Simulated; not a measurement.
We consider ScGeCN (model structure, started from the AlSiCN type, P3m1, No. 156, 4 atoms in the cell), described by dielectric-dependent PBEsol hybrid (plane waves, PAW).

Settings: plane-wave cutoff 460 eV, 9×9×6 k mesh (along the axes of the cell as run), Fermi–Dirac smearing 0.01 eV, exact-exchange fraction 0.122 as found, scalar-relativistic PAW data made under PBE.

Cell (relaxed with PBEsol):

```
ScCGeN
1.0
    3.37867     0.00000     0.00000
   -1.68933     2.92601     0.00000
    0.00000     0.00000     5.28916
Sc Ge C N
1 1 1 1
Direct
  0.33333   0.66667   0.52616
  0.66667   0.33333   0.99924
  0.33333   0.66667   0.09269
  0.66667   0.33333   0.63190
```

### Question
Give the computed band gap, smallest direct gap on the k points sampled and direct gap at Γ.

### Answer

- band gap = 3.07 eV (indirect)
- smallest direct gap on the k points sampled = 3.19 eV
- direct gap at Γ = 3.48 eV

Note: the relaxation could raise the start's symmetry but not lower it, so the cell can be a saddle point; cell and atoms aren't relaxed at this level (largest force component 0.11 eV/Å, pressure -1.3 GPa).

Spin–orbit coupling is not included.

The computed numbers hold no vibrational or temperature effects.

A model structure was made by putting elements into a prototype or built by hand; it is no filed structure, need not be a known phase, and can be a saddle point held by its symmetry.
